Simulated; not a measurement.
Relaxation of the outer planes of the (100) surface of rock-salt HfC in its 1x1 cell (cut with top plane C + Hf, bottom plane C + Hf), outermost plane spacing 2.33 Å in the ideal cut.

Method: PBE (plane waves to 420 eV, PAW).

Slab: 12 atoms, C6Hf6, 11.6 Å thick at the start; k 11x11x1, smearing 0.1 eV, dipole-corrected; all atoms relaxed; held to the start's symmetry, so lower structures may exist; no spin, no spin-orbit, no U.

```tsv
plane	atoms	bulk spacing to the next (Å)	relaxed spacing (Å)	change (%)	rumpling (Å)
1	C + Hf	2.326	2.291	-1.5	0.09 (C outermost)
2	C + Hf	2.326	2.318	-0.3	0.04 (C outermost)
```
